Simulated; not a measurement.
# Bare NiAl wire along [100], square section, 8 atoms a period

Computed with PBE (plane waves to 420 eV, PAW). Mesh 1×1×22. No spin polarisation, so a magnetic state wasn't tested. Isolated but for its images some 11 Å away. An idealised model, cut from the bulk lattice. It keeps the symmetry and period of its start, so it need not be a minimum against all distortions. Buckling under compression is shut out by symmetry and the short period.

```
Property                                                                                                            Result
--------------------------------------------------------------------  ----------------------------------------------------
period along the axis (8 atoms)                                                                                    2.607 Å
largest distance between nuclei across the axis                                                                     6.18 Å
energy over the bulk AlNi                                                                                   +1046 meV/atom
PBE gap                                                                                               none (under 0.01 eV)
crossings of the Fermi level between Γ and the zone edge (49 points)  4, each for both spins (ideal conductance 4 × 2e²/h)
work function (PBE)                                                                                                4.14 eV
axial stiffness dF/dε                                                                                               100 nN
```

```
CELL_PARAMETERS angstrom
     15.50000     0.00000     0.00000
      0.00000    15.50000     0.00000
      0.00000     0.00000     2.60728
ATOMIC_POSITIONS crystal
  Al 0.34753 0.34753 0.50000
  Al 0.36859 0.56026 0.50000
  Ni 0.43958 0.43958 0.00000
  Ni 0.46670 0.64680 0.00000
  Al 0.56026 0.36859 0.50000
  Al 0.54118 0.54118 0.50000
  Ni 0.64680 0.46670 0.00000
  Ni 0.62936 0.62936 0.00000
```
